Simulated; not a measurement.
# InAs: element substitutions

Start from InAs in the zinc blende structure (space group F-43m, No. 216; a = 6.186 Å).

Each row replaces one element on all its sites; cell and atoms are relaxed.

Computed with PBE (PAW; 420 eV plane waves; without spin-orbit coupling).

```
change   shortest interatomic distance     density
-------  -----------------------------  ----------
base                           2.679 Å  5.32 g/cm³
In → Ru                        2.369 Å  7.14 g/cm³
As → Sb                        2.873 Å  5.38 g/cm³
As → Ru                        2.605 Å  6.59 g/cm³
In → B                         2.082 Å  5.12 g/cm³
```

A substituted structure can be a hypothetical phase: it was relaxed in the symmetry of its start and not tested for stability. RuAs and InRu, both with an odd electron count, were run without spin polarisation, so magnetic states were not tried.
